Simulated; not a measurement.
# L1₀ (CuAu-type) CoPt: properties by level of theory

Reference values: lattice constant a 2.694 Å (measured, temperature not stated, no zero-point or thermal correction, P4/mmm two-atom cell, a_fct/√2; as tabulated in Karoui et al. (2013), arXiv:1204.5845); lattice parameter c 3.707 Å (measured, temperature not stated, no zero-point or thermal correction; as tabulated in Karoui et al. (2013), arXiv:1204.5845); magnetic moment 1.6 μB (measured, temperature not stated, Co site, our sources range from 1.60 to 1.70; as tabulated in Paudyal et al. (2004), arXiv:cond-mat/0312215).

```
level (code)                   equilibrium lattice constant a (Å)  c axis length (Å)  magnetic moment (μB)
-----------------------------  ----------------------------------  -----------------  --------------------
rVV10                                              2.721                  …                     …
r²SCAN                                             2.675              3.732                     …
r²SCAN-D4                                              …                  …                     …
```

Question: What belongs in the gaps?

Answer: 
- rVV10, c axis length (Å): 3.744
- rVV10, magnetic moment (μB): 1.91
- r²SCAN, magnetic moment (μB): 2.20
- r²SCAN-D4, equilibrium lattice constant a (Å): 2.671
- r²SCAN-D4, c axis length (Å): 3.715
- r²SCAN-D4, magnetic moment (μB): 2.19

Differences from the reference values (errors of the level alone only where the reference is corrected to a static lattice):

| level | lattice constant a (%) | lattice parameter c (%) |
|---|---|---|
| rVV10 | +1.00 | +1.00 |
| r²SCAN | -0.71 | +0.67 |
| r²SCAN-D4 | -0.85 | +0.22 |

Nearest: lattice constant a, not ranked (reference at room or unstated temperature); lattice parameter c, not ranked (reference at room or unstated temperature).

The program's density-functional and Hartree–Fock values are scalar-relativistic unless marked +SOC, with PAW data made under PBE.

Spin-polarised runs: rVV10 (parallel moments), r²SCAN (parallel moments), r²SCAN-D4 (parallel moments).

Differences are worked out from the printed values.

The computed numbers hold no vibrational or temperature effects.
